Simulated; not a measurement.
Consider AlN in the zinc blende structure (space group F-43m, No. 216).

```
AlN
1.0
    0.00000     2.18488     2.18488
    2.18488     0.00000     2.18488
    2.18488     2.18488     0.00000
Al N
1 1
Cartesian
  0.00000   0.00000   0.00000
  1.09244   1.09244   1.09244
```

Cartesian axes are those of the cell as printed.

Level of theory: r2SCAN/PAW, no SOC.

Before the change:

- Shortest interatomic distance: 1.892 Å
- Valley order: X along ⟨100⟩ 3.94 eV; Γ 4.84 eV

One thing is altered: tensile biaxial strain of 2.50 % in the plane normal to [111], as in epitaxy on a mismatched substrate; the out-of-plane cell vector and the atoms relax.

**Question.** How does this affect the shortest interatomic distance, valley order and out-of-plane strain?

**Answer.** The shortest interatomic distance goes up by 0.0044 Å to 1.897 Å; the valley order (the lowest conduction-band minima on the path, energy above the VBM, named in the base's zone) goes from X along ⟨100⟩ 3.94 eV; Γ 4.84 eV to X along ⟨100⟩ 3.72 eV (the three X valleys stay equivalent, since the strain keeps the threefold axis along [111]); Γ 4.27 eV; the out-of-plane strain comes out as -0.82 %.

The levels and masses belong to the bands next to the band gap. Whether these cells are dynamically stable was not tested. This is not the structure that AlN has at room temperature and ambient pressure.
